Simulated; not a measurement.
SiC: energy against volume

SiC (zinc blende, F-43m, 10.338 Å³/atom at rest, cube axes along x, y and z) under an equal strain ε along all three axes. PBEsol in a plane-wave DFT program (PAW, default set), 420 eV, 13×13×13 Γ-centred mesh, Fermi-Dirac smearing 0.05 eV; ions are relaxed within the symmetry of each cell.

Here V stands for volume and E for E less E0.

```
volume (Å³/atom)  E less E0 (meV/atom)  pressure (GPa)
----------------  --------------------  --------------
9.730                            27.23           15.09
9.880                            15.09           10.96
10.031                            6.61            7.08
10.184                            1.62            3.42
10.338                            0.00           -0.01
10.494                            1.59           -3.23
10.651                            6.27           -6.25
10.810                           13.87           -9.08
10.971                           24.32          -11.73
11.296                               ?               ?
```

Q: Using the third-order Birch-Murnaghan form, a cubic in V^(-2/3), estimate the missing E at V = 11.296 from the other rows, showing the fit.

A: With u = V^(-2/3) - 0.211, the rows have u = 0.008411, 0.006184, 0.003999, 0.001841, -0.000278, -0.002372, -0.004427, -0.006458, -0.008464. Least squares gives E = 0.035 + 198.59·u + 361733·u² - 96149·u³. Residuals (row less fit): -0.009, 0.016, 0.002, -0.006, -0.008, -0.010, 0.016, 0.005, -0.007; standard error 0.013 (degrees of freedom: 5). Its minimum lies at u = -0.000274, so V0 = (0.210726)^(-3/2) = 10.34. There d²E/du² = 723600 and d³E/du³ = -576900, so B0 = (4/9) × 10.34^(-7/3) × 723600 × 0.160218 = 221 GPa (the last factor turns the table's units into GPa). At the withheld row, u = -0.012368, so E = 0.035 + 198.59 × (-0.012368) + 361733 × (-0.012368)² - 96149 × (-0.012368)³ = 53.094 meV/atom. The calculation gives 53.16 meV/atom, 0.066 meV/atom above the prediction (0.1 % of the range of E in the table). The row lies outside the fitted rows, so this is an extrapolation. From the scatter of the fitted rows alone, a prediction at this place has a standard error of 0.054 meV/atom, so the miss is 1.2 times that.

Other structures, which can take over under pressure, weren't tried. Rows are the converged runs of the series near zero and its far end; series whose fitted rows scatter by over a few per cent of the range, as at a crossing or softening among them, aren't shown in this form.
